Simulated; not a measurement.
Consider a 28-atom cell of Cd(In,Ga)2O4 started in the spinel structure, site fractions In 0.500, Ga 0.500, short-range order +0.33 in the first shell of the mixed sites (0 is random, a negative value favours unlike neighbours), space group P-4m2 at the end, an ordered arrangement that its symmetry holds. Its start:

```
CELL_PARAMETERS angstrom
      0.00000    -4.52063    -4.52063
      0.00000    -4.52063     4.52063
     -9.03438     0.00000     0.00000
ATOMIC_POSITIONS crystal
  Cd 0.00000 0.50000 0.73286
  Cd 0.50000 0.00000 0.26714
  Cd 0.50000 0.50000 0.00000
  Cd 0.00000 0.00000 0.50000
  Ga 0.74710 0.50000 0.38452
  In 0.25192 0.00000 0.86600
  In 0.00000 0.25192 0.13400
  Ga 0.50000 0.74710 0.61548
  In 0.00000 0.74808 0.13400
  Ga 0.50000 0.25290 0.61548
  Ga 0.25290 0.50000 0.38452
  In 0.74808 0.00000 0.86600
  O  0.76523 0.50000 0.15968
  O  0.29687 0.00000 0.62296
  O  0.29080 0.50000 0.60457
  O  0.77003 0.00000 0.11284
  O  0.50000 0.23477 0.84032
  O  0.00000 0.70313 0.37704
  O  0.00000 0.22997 0.88716
  O  0.50000 0.70920 0.39543
  O  0.23477 0.50000 0.15968
  O  0.70313 0.00000 0.62296
  O  0.70920 0.50000 0.60457
  O  0.22997 0.00000 0.11284
  O  0.50000 0.76523 0.84032
  O  0.00000 0.29687 0.37704
  O  0.00000 0.77003 0.88716
  O  0.50000 0.29080 0.39543
```

Methods: PBE (plane waves to 420 eV, PAW); PBE with spin-orbit coupling (plane waves to 420 eV, PAW). Geometries and values that name no level are of the first. Values not marked SOC have no spin–orbit coupling; PBE gaps are too small against experiment. Its k-point mesh 4×4×3, Fermi–Dirac width 0.01 eV.

Problem. Predict the alloy's volume, bond lengths and gap.

Solution. volume per atom: 13.12 Å³
Ga–O bonds: 2.057 Å on average, from 2.000 to 2.080 (24)
In–O bonds: 2.198 Å on average, from 2.187 to 2.221 (24)
Cd–O bonds: 2.199 Å on average, from 2.188 to 2.212 (16)
PBE gap over the mesh and listed points off it: 1.07 eV
PBE+SOC gap over the mesh and listed points off it: 1.07 eV
